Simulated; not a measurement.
The reference is SiC in the wurtzite structure (space group P6_3mc, No. 186; a = 3.075 Å, c = 5.049 Å).

Calculations: r2SCAN (PAW, no SOC), earlier PAW set.

For the base:

Volume per atom: 10.34 Å³
Lowest conduction-band minimum: K, 2.65 eV above the VBM

The change: a hydrostatic pressure of 30 GPa.

**Question.** What is the valley order under this pressure?

**Answer.** The valley order (the lowest conduction-band minima on the path, energy above the VBM, named in the base's zone) comes out as K (1/3, 1/3, 0) 2.49 eV; M (1/2, 0, 0) 3.44 eV.

**Question.** What happens to the volume per atom?

**Answer.** The volume per atom decreases by 1.05 Å³ (10.34 Å³ → 9.29 Å³).

The levels and masses belong to the bands next to the band gap. Load acts through the strain it causes; cell and atoms are relaxed under it. Whether these cells are dynamically stable was not tested. No other phases were tried under pressure.
